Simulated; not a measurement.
Consider MoS2 in the 3R-MoS2 type structure (space group R3m, No. 160; a = 3.116 Å, c = 17.356 Å (hexagonal axes); layered, stacked along the Cartesian z axis).

The change: a negative pressure, −1 GPa.

Levels (PAW): PBEsol-D3(BJ) (420 eV, no SOC); PBEsol+SOC (420 eV, spin-orbit coupling included).

The geometry is relaxed with PBEsol-D3(BJ).

| Item | Result |
|---|---|
| PBEsol-D3(BJ) lowest conduction level above the VBM at special points | S₀ 0.94 eV; S₂ 0.94 eV; H₂ 0.98 eV; H₀ 0.98 eV |
| PBEsol-D3(BJ) smallest direct gap | 1.85 eV |
| PBEsol-D3(BJ) width of the top valence band | 2.01 eV |

Question: Predict the lowest conduction level above the VBM at special points, smallest direct gap and width of the top valence band from PBEsol+SOC.

Answer: The lowest conduction level above the VBM at special points changes from S₀ 0.94 eV; S₂ 0.94 eV; H₂ 0.98 eV; H₀ 0.98 eV to S₀ 0.92 eV; S₂ 0.92 eV; H₂ 0.97 eV; H₀ 0.97 eV; the smallest direct gap decreases by 0.08 eV, from 1.85 eV to 1.77 eV; the width of the top valence band stays essentially unchanged (2.01 eV against 2.00 eV).

Single points use the geometry relaxed with PBEsol-D3(BJ). The spin-orbit shifts are approximate. Load acts through the strain it causes; cell and atoms are relaxed under it. No phonon test of stability was made.
